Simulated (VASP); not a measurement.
## PbSe: energy against strain

PbSe (rock salt, Fm-3m, 29.974 Å³/atom and stress up to 0.11 GPa in the relaxed cell, cube axes along x, y and z) under an equal strain ε along x and y, with z held. PBE in VASP (plane waves, PAW), 480 eV, 10×10×10 Γ-centred mesh, Gaussian smearing 0.05 eV; ions are relaxed, or left where forces stay under 0.02 eV/Å, within the symmetry of each cell.

Here s stands for strain and y for E less E0.

```
strain (%)  E less E0 (meV/atom)
----------  --------------------
-1.50                       6.60
-1.00                       3.07
-0.50                       0.89
0.00                        0.00
0.50                        0.32
1.00                        1.78
1.50                        4.31
3.00                           ?
```

Q: Using a parabola, estimate the missing y at s = 3.00 from the other rows, showing the fit.

A: Least squares gives y = 0.000 - 0.7157·s + 2.4248·s². Residuals (row less fit): 0.071, -0.071, -0.074, 0.000, 0.072, 0.071, -0.072; standard error 0.088 (degrees of freedom: 4). Twice the quadratic coefficient over the volume, 2 × 2.4248 meV × 10⁴ × 0.1602 / 29.974 Å³, is the elastic constants 2(C11 + C12) = 259 ± 4 GPa (± standard error of the fit, which holds the terms cut off). At the withheld row, y = 0.000 - 0.7157 × 3.0 + 2.4248 × 3.0² = 19.676 meV/atom. The calculation gives 17.73 meV/atom, 1.946 meV/atom below the prediction (11.0 % of the range of y in the table). The row lies outside the fitted rows, so this is an extrapolation. From the scatter of the fitted rows alone, a prediction at this place has a standard error of 0.336 meV/atom, so the miss is 5.8 times that.

A polynomial of degree 3 through the 12 other runs of the series gives 17.64 there, so most of the miss is curvature that the fit leaves out. Spin-orbit coupling is left out, which can shift these values for the heavy elements here. Rows are the converged runs of the series near zero and its far end; series whose fitted rows scatter by over a few per cent of the range, as at a crossing or softening among them, aren't shown in this form, nor equations of state whose B0' disagrees with the runs' pressures. Most that stay on the fit to the last digits aren't either.
